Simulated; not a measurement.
Base system: IrO2 in the rutile structure (space group P4_2/mnm, No. 136; a = 4.488 Å, c = 3.161 Å).

Structures relaxed with r2SCAN (plane waves to 500 eV, PAW, scalar-relativistic without spin-orbit coupling).

Base:

Simulated powder pattern, Co Kα, λ = 1.79026 Å (kinematic, ideal powder, no thermal factors, no anomalous dispersion; the 14 strongest lines at most, above 2 %, up to 2θ = 90°):

```
2θ (°)  I/Imax (%)    hkl
------  ----------  -----
32.77          100  (110)
40.53           96  (101)
47.02           28  (200)
63.78           67  (211)
68.69           15  (220)
68.98          8.1  (002)
78.21           17  (310)
78.49           19  (112)
82.90           20  (301)
87.69           12  (202)
```

Modification: every lattice vector is shortened by 5.60 %, atoms relaxed at fixed cell.

Question: Where do the lines fall after the change?

Answer: 
Simulated powder pattern, Co Kα, λ = 1.79026 Å (kinematic, ideal powder, no thermal factors, no anomalous dispersion; the 14 strongest lines at most, above 2 %, up to 2θ = 90°):

```csv
2θ (°),I/Imax (%),hkl
34.77,100,(110)
43.05,96,(101)
50.00,28,(200)
68.06,65,(211)
73.40,14,(220)
73.72,7.8,(002)
83.85,17,(310)
84.16,19,(112)
89.06,20,(301)
```

The indices refer to the base's conventional cell; one index is shown for lines that coincide.

The cells carry an imposed strain or load. Stability against distortions was not tested. No Hubbard U is applied, and correlation can decide whether such a compound is a metal. The final runs are not spin-polarised.

The program is an electronic-structure code.
